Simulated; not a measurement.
A thermal frame of free sheet of monolayer 1T PtSe2, cell Pt16Se32, with vacuum along z, from MD with PBE, large-core Se at 300 K. All values below come from PBE, large-core Se (plane waves, PAW).

| Quantity | Value |
|---|---|
| plane-wave cutoff | 420 eV |
| k-points | Γ only |
| Fermi-Dirac width | 0.050 eV |
| spin | not polarised; no spin-orbit coupling |

A check of the k-sampling: on the last frame of the same run a denser mesh moved the PBE, large-core Se forces by 0.029 eV/Å rms and the free energy by -17 meV/atom.

```yaml
crystal:
  lattice:
    - [14.99336, 0.00000, 0.00000]
    - [-7.49668, 12.98464, 0.00000]
    - [0.00000, 0.00000, 15.61593]
  atoms:
    - { symbol: Se, position: [0.10288, 0.17915, 0.60036] }
    - { symbol: Se, position: [0.17653, 0.10312, 0.43086] }
    - { symbol: Pt, position: [0.01471, 0.01683, 0.51892] }
    - { symbol: Se, position: [0.10575, 0.44478, 0.59756] }
    - { symbol: Se, position: [0.17674, 0.34512, 0.43430] }
    - { symbol: Pt, position: [0.01497, 0.26649, 0.52141] }
    - { symbol: Se, position: [0.10196, 0.68558, 0.58978] }
    - { symbol: Se, position: [0.17919, 0.59233, 0.41728] }
    - { symbol: Pt, position: [0.01421, 0.51581, 0.51338] }
    - { symbol: Se, position: [0.09400, 0.91830, 0.58765] }
    - { symbol: Se, position: [0.18388, 0.85600, 0.42245] }
    - { symbol: Pt, position: [0.01740, 0.76448, 0.49730] }
    - { symbol: Se, position: [0.35082, 0.17393, 0.59500] }
    - { symbol: Se, position: [0.43040, 0.10004, 0.42469] }
    - { symbol: Pt, position: [0.26665, 0.01251, 0.50466] }
    - { symbol: Se, position: [0.35148, 0.43626, 0.59453] }
    - { symbol: Se, position: [0.43444, 0.34765, 0.42620] }
    - { symbol: Pt, position: [0.26597, 0.26975, 0.51158] }
    - { symbol: Se, position: [0.35144, 0.69686, 0.58416] }
    - { symbol: Se, position: [0.43297, 0.60861, 0.42073] }
    - { symbol: Pt, position: [0.26729, 0.51921, 0.50986] }
    - { symbol: Se, position: [0.34778, 0.93063, 0.58963] }
    - { symbol: Se, position: [0.43414, 0.85893, 0.41321] }
    - { symbol: Pt, position: [0.26593, 0.76936, 0.49985] }
    - { symbol: Se, position: [0.59514, 0.17664, 0.60406] }
    - { symbol: Se, position: [0.68699, 0.10184, 0.43218] }
    - { symbol: Pt, position: [0.52245, 0.02191, 0.51384] }
    - { symbol: Se, position: [0.59307, 0.42113, 0.59873] }
    - { symbol: Se, position: [0.67299, 0.33959, 0.42846] }
    - { symbol: Pt, position: [0.51378, 0.25808, 0.51463] }
    - { symbol: Se, position: [0.59435, 0.68662, 0.59622] }
    - { symbol: Se, position: [0.69528, 0.61333, 0.43039] }
    - { symbol: Pt, position: [0.51441, 0.51389, 0.50373] }
    - { symbol: Se, position: [0.59845, 0.92572, 0.59042] }
    - { symbol: Se, position: [0.69097, 0.85810, 0.42240] }
    - { symbol: Pt, position: [0.51281, 0.76888, 0.50675] }
    - { symbol: Se, position: [0.84808, 0.17494, 0.59919] }
    - { symbol: Se, position: [0.93459, 0.10508, 0.43016] }
    - { symbol: Pt, position: [0.76613, 0.01574, 0.51514] }
    - { symbol: Se, position: [0.84835, 0.42596, 0.60001] }
    - { symbol: Se, position: [0.93044, 0.34932, 0.43938] }
    - { symbol: Pt, position: [0.76369, 0.26184, 0.51749] }
    - { symbol: Se, position: [0.84221, 0.67767, 0.59033] }
    - { symbol: Se, position: [0.92738, 0.58670, 0.42476] }
    - { symbol: Pt, position: [0.76004, 0.50853, 0.51512] }
    - { symbol: Se, position: [0.85691, 0.93622, 0.60557] }
    - { symbol: Se, position: [0.92767, 0.84530, 0.43416] }
    - { symbol: Pt, position: [0.76473, 0.77432, 0.51480] }
```

Give the forces on all atoms (eV/Å), the Kohn-Sham gap at the supercell's Γ point.


```csv
atom,Fx Fy Fz
Se1,-0.338 0.701 0.194
Se2,0.577 -0.357 -0.310
Pt3,0.641 -0.398 -1.092
Se4,0.187 -0.701 0.332
Se5,-0.028 0.650 -0.234
Pt6,0.373 0.148 -0.221
Se7,0.036 0.210 -0.341
Se8,-0.258 0.473 0.667
Pt9,0.428 0.083 -0.115
Se10,0.134 0.915 0.372
Se11,0.211 -0.852 -1.332
Pt12,-0.631 -1.202 1.641
Se13,-0.969 0.350 0.163
Se14,0.733 -0.150 -0.017
Pt15,-1.104 0.807 1.010
Se16,0.197 0.226 -0.460
Se17,-0.106 -0.206 0.072
Pt18,0.748 -0.874 0.721
Se19,0.054 -1.123 0.593
Se20,0.370 -0.924 0.195
Pt21,-0.166 0.214 -0.245
Se22,0.182 -0.011 -0.130
Se23,0.330 -0.030 0.834
Pt24,-0.073 -0.095 -0.237
Se25,0.272 0.355 -0.195
Se26,-0.132 -0.258 -0.244
Pt27,-0.757 -1.415 -0.889
Se28,-0.426 0.808 -0.409
Se29,0.732 0.464 0.269
Pt30,-0.501 0.493 -0.308
Se31,-0.028 -0.381 -0.641
Se32,-0.566 -1.280 -0.175
Pt33,0.244 1.041 1.090
Se34,-0.345 0.913 0.776
Se35,-0.488 -0.392 0.379
Pt36,0.802 0.354 -1.280
Se37,-0.519 0.605 0.718
Se38,0.222 -0.287 0.619
Pt39,0.646 -0.065 -0.447
Se40,-0.414 0.481 0.043
Se41,0.258 -0.421 -0.627
Pt42,-0.055 0.236 0.259
Se43,0.622 0.355 0.326
Se44,-0.600 0.220 -0.047
Pt45,0.265 0.353 -0.605
Se46,-1.001 -0.146 -0.138
Se47,-0.459 1.070 -1.091
Pt48,0.698 -0.954 0.556
```
Kohn-Sham gap at the supercell's Γ point: 1.05 eV
